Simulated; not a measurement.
# Response to strain in CdCu2GeSe4

Consider CdCu$_{2}$GeSe$_{4}$ (space group I-42m, No. 121; a = 5.730 Å, c = 11.024 Å). Axes: x, y, z lie along a, b, c of the conventional cell.

Strains are applied to the cell and any free atomic positions relax.

Method: plane-wave PAW DFT at the PBEsol level (unnamed code 420 eV), without spin-orbit coupling.

Notes on the quantities. energy relative to the base: free energy F; pressure: mean of the normal stresses, compression positive.

| case | energy relative to the base | shortest interatomic distance | pressure |
|---|---|---|---|
| base | 0 meV/atom | 2.382 Å | 0.0 GPa |
| uniaxial strain ε_xx = −2.25 % | +3.2 meV/atom | 2.362 Å | 1.6 GPa |
| uniaxial strain ε_xx = −1.50 % | +1.4 meV/atom | 2.369 Å | 1.0 GPa |
| uniaxial strain ε_xx = −0.75 % | [?] | [?] | [?] |

Some entries are withheld; estimate them.


- uniaxial strain ε_xx = −0.75 %, energy relative to the base: +0.4 meV/atom
- uniaxial strain ε_xx = −0.75 %, shortest interatomic distance: 2.376 Å
- uniaxial strain ε_xx = −0.75 %, pressure: 0.5 GPa

Whether these cells are dynamically stable was not tested. The final runs are not spin-polarised.
